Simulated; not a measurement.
Consider PbS in the rock salt structure (space group Fm-3m, No. 225; a = 5.903 Å). Axes: x, y, z lie along the cube axes.

Modification: tensile biaxial strain of 0.35 % in the plane normal to [110], as in epitaxy on a mismatched substrate; the out-of-plane cell vector and the atoms relax.

Levels (PAW): PBEsol (420 eV, no spin-orbit coupling); r2SCAN (500 eV, no spin-orbit coupling); HSE06 (420 eV, without spin-orbit coupling).

One geometry, relaxed with PBEsol, under each level:

```json
[
 {"level": "PBEsol", "band gap": "0.18 eV", "lowest conduction level above the VBM at special points": "R 0.18 eV; S 0.21 eV; W 2.07 eV; Σ₀ 3.19 eV", "hole mass": "0.082 mₑ along k, 0.11 mₑ across (at S)", "pressure": "-2.6 kbar"},
 {"level": "r2SCAN", "band gap": "0.54 eV", "lowest conduction level above the VBM at special points": "R 0.54 eV; S 0.57 eV; W 2.40 eV; Σ₀ 3.54 eV", "hole mass": "0.19 mₑ along k, 0.11 mₑ across (at S)", "pressure": "19.7 kbar"},
 {"level": "HSE06", "band gap": "0.71 eV", "lowest conduction level above the VBM at special points": "R 0.71 eV; S 0.74 eV; W 2.69 eV; Γ 5.98 eV", "hole mass": "–", "pressure": "–"}
]
```

A biaxial case was relaxed in a doubled cell and then solved in the primitive one. Single points use the geometry relaxed with PBEsol. Their cutoffs differ, which shifts pressures a little. HSE06 gaps are upper bounds (no full band path). With Pb present, leaving out spin-orbit coupling can change the band edges. Masses are band curvatures over ±0.01 Å⁻¹ around the edge. Along k means along the line from Γ to the band edge. Whether these cells are dynamically stable was not tested. The base started in Pnma and relaxed to Fm-3m at this level. PbS is a narrow-gap semiconductor, so a small gap is real, but its computed size depends strongly on the functional. k-point labels follow each cell's own Brillouin zone.
